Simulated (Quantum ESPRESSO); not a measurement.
## Quantum ESPRESSO run on TaTi3 (Pm-3m, 4 atoms in the cell): self-consistent single point

Level of theory: PBEsol, PseudoDojo standard norm-conserving (PBESOL) pseudopotentials (plane waves; Quantum ESPRESSO).

Input:

```fortran
&CONTROL
   calculation = 'scf'
   prefix = 'run'
   outdir = './work'
   pseudo_dir = './'
   tprnfor = .true.
   tstress = .true.
/
&SYSTEM
   ibrav = 0
   celldm(1) = 7.81501908
   nat = 4
   ntyp = 2
   ecutwfc = 85
   occupations = 'smearing'
   smearing = 'mp'
   degauss = 0.0147
/
&ELECTRONS
   conv_thr = 1e-10
/
ATOMIC_SPECIES
Ti    47.8670  Ti.upf
Ta   180.9479  Ta.upf
ATOMIC_POSITIONS {alat}
Ti    0.00000000    0.50000000    0.50000000
Ti    0.50000000    0.00000000    0.50000000
Ti    0.50000000    0.50000000    0.00000000
Ta    0.00000000    0.00000000    0.00000000
K_POINTS {automatic}
8 8 8  0 0 0
CELL_PARAMETERS {alat}
   1.00000000     0.00000000     0.00000000
   0.00000000     1.00000000     0.00000000
   0.00000000     0.00000000     1.00000000
```

The program printed (abridged):

```
     Message from routine setup:
     using ibrav=0 with symmetry is DISCOURAGED, use correct ibrav instead
     G-vector sticks info
     --------------------
     sticks:   dense  smooth     PW     G-vecs:    dense   smooth      PW
     Sum        1649    1649    481                50541    50541    7881

     bravais-lattice index     =            0
     lattice parameter (alat)  =       7.8150  a.u.
     unit-cell volume          =     477.2986 (a.u.)^3
     number of atoms/cell      =            4
     number of atomic types    =            2
     number of electrons       =        49.00
     number of Kohn-Sham states=           30
     kinetic-energy cutoff     =      85.0000  Ry
     charge density cutoff     =     340.0000  Ry
     scf convergence threshold =      1.0E-10
     mixing beta               =       0.7000
     number of iterations used =            8  plain     mixing
     Exchange-correlation= PBESOL
                           (   1   4  10   8   0   0   0)

     crystal axes: (cart. coord. in units of alat)
               a(1) = (   1.000000   0.000000   0.000000 )
               a(2) = (   0.000000   1.000000   0.000000 )
               a(3) = (   0.000000   0.000000   1.000000 )

     reciprocal axes: (cart. coord. in units 2 pi/alat)
               b(1) = (  1.000000  0.000000  0.000000 )
               b(2) = (  0.000000  1.000000  0.000000 )
               b(3) = (  0.000000  0.000000  1.000000 )

     ./Ti.upf
     Pseudo is Norm-conserving + core correction, Zval = 12.0
     Using radial grid of 1586 points,  6 beta functions with:

     ./Ta.upf
     Pseudo is Norm-conserving + core correction, Zval = 13.0
     Using radial grid of 1432 points,  8 beta functions with:

     atomic species   valence    mass     pseudopotential
     Ti               12.00    47.86700     Ti( 1.00)
     Ta               13.00   180.94790     Ta( 1.00)

     48 Sym. Ops., with inversion, found

   Cartesian axes

     site n.     atom                  positions (alat units)
         1        Ti     tau(   1) = (   0.0000000   0.5000000   0.5000000  )
         2        Ti     tau(   2) = (   0.5000000   0.0000000   0.5000000  )
         3        Ti     tau(   3) = (   0.5000000   0.5000000   0.0000000  )
         4        Ta     tau(   4) = (   0.0000000   0.0000000   0.0000000  )

     number of k points=    35  Methfessel-Paxton smearing, width (Ry)=  0.0147
                       cart. coord. in units 2pi/alat
        k(    1) = (   0.0000000   0.0000000   0.0000000), wk =   0.0039062
        k(    2) = (   0.0000000   0.0000000   0.1250000), wk =   0.0234375
        k(    3) = (   0.0000000   0.0000000   0.2500000), wk =   0.0234375
   [... 32 lines left out ...]

     Dense  grid:    50541 G-vectors     FFT dimensions: (  45,  45,  45)

     Initial potential from superposition of free atoms

     starting charge      48.9947, renormalised to      49.0000

     Self-consistent Calculation

     iteration #  1     ecut=    85.00 Ry     beta= 0.70
     Davidson diagonalization with overlap
     ethr =  1.00E-02,  avg # of iterations =  2.9

     Threshold (ethr) on eigenvalues was too large:
     Diagonalizing with lowered threshold

     Davidson diagonalization with overlap
     ethr =  1.55E-04,  avg # of iterations =  6.0

     total energy              =    -485.88634232 Ry
     estimated scf accuracy    <       0.15459083 Ry

     iteration #  2     ecut=    85.00 Ry     beta= 0.70
     Davidson diagonalization with overlap
     ethr =  3.15E-04,  avg # of iterations =  3.1

     total energy              =    -485.93089661 Ry
     estimated scf accuracy    <       0.03100287 Ry

     iteration #  3     ecut=    85.00 Ry     beta= 0.70
     Davidson diagonalization with overlap
     ethr =  6.33E-05,  avg # of iterations =  2.3

     total energy              =    -485.93589271 Ry
     estimated scf accuracy    <       0.00261331 Ry

   [... 12 blocks of this kind left out ...]

     iteration # 16     ecut=    85.00 Ry     beta= 0.70
     Davidson diagonalization with overlap
     ethr =  4.25E-13,  avg # of iterations =  1.6

     total energy              =    -485.93717878 Ry
     estimated scf accuracy    <          1.8E-10 Ry

     iteration # 17     ecut=    85.00 Ry     beta= 0.70
     Davidson diagonalization with overlap
     ethr =  3.69E-13,  avg # of iterations =  3.3

     End of self-consistent calculation

          k = 0.0000 0.0000 0.0000 (  6355 PWs)   bands (ev):

   -53.0356 -42.0371 -41.9211 -41.9211 -19.5873 -19.5873 -19.5873 -18.5036
   -18.5036 -18.5036 -18.2984 -18.2984 -18.2984 -18.1155 -18.1155 -18.1155
     7.7353  11.1736  11.1736  11.7343  12.2785  12.2785  12.2785  15.2093
    15.2093  15.2093  16.9864  16.9864  17.2591  17.2595

          k = 0.0000 0.0000 0.1250 (  6323 PWs)   bands (ev):

   -53.0355 -42.0332 -41.9250 -41.9210 -19.5815 -19.5815 -19.5792 -18.5000
   -18.5000 -18.4967 -18.3012 -18.3012 -18.3000 -18.1375 -18.1234 -18.1234
     7.9140  11.2622  11.2956  11.8217  12.3625  12.3777  12.3777  15.0658
    15.2920  15.2920  16.5844  16.5844  16.7667  16.8811

   [... 33 blocks of this kind left out ...]

     the Fermi energy is    14.4440 ev

!    total energy              =    -485.93717878 Ry
     estimated scf accuracy    <          2.4E-11 Ry
     smearing contrib. (-TS)   =       0.00033136 Ry
     internal energy E=F+TS    =    -485.93751013 Ry

     The total energy is F=E-TS. E is the sum of the following terms:
     one-electron contribution =    -139.81669765 Ry
     hartree contribution      =      87.37645749 Ry
     xc contribution           =     -81.13030660 Ry
     ewald contribution        =    -352.36696338 Ry

     convergence has been achieved in  17 iterations

     Forces acting on atoms (cartesian axes, Ry/au):

     atom    1 type  1   force =     0.00000000    0.00000000    0.00000000
   [... zero for the other atoms too ...]

     Total force =     0.000000     Total SCF correction =     0.000000

          total   stress  (Ry/bohr**3)                   (kbar)     P=      -53.01
  -0.00036036   0.00000000   0.00000000          -53.01        0.00        0.00
   0.00000000  -0.00036036   0.00000000            0.00      -53.01        0.00
   0.00000000   0.00000000  -0.00036036            0.00        0.00      -53.01

   JOB DONE.
```

The run converged in 17 iterations.

The starting cell comes from a database of computed structures (which also holds hypothetical and non-ambient phases and stackings), without a prior relaxation at this level. Its lattice was rescaled by a random factor within 2.5 % of one. Spin polarisation is off. With a pressure of about -5 GPa the cell is away from its equilibrium volume at this level.

Cost on one core of a shared machine: roughly 3 min.
